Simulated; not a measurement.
# Energy of GaSb (space group No. 123) less that of zinc-blende GaSb, by level of theory

The No. 123 phase is a hypothetical tetragonal crystal, built from a litharge-type start and relaxed to P4/mmm. Its four-atom cell (a = 4.58 Å, c = 4.68 Å under PBE) has Sb at (0, 0, 0) and (½, ½, 0), and Ga at (½, 0, ½) and (0, ½, ½). No measured value is used here.

Problem. Put these levels in order of the energy of GaSb (space group No. 123) less that of zinc-blende GaSb that they give for GaSb, smallest first: PBE, PBE-D3(BJ), PBEsol.

Solution. PBE-D3(BJ) (210 meV/atom), PBEsol (237 meV/atom), PBE (281 meV/atom)

Each level is taken at its own relaxed cell. The program's density-functional and Hartree–Fock values are scalar-relativistic unless marked +SOC, with PAW data made under PBE.
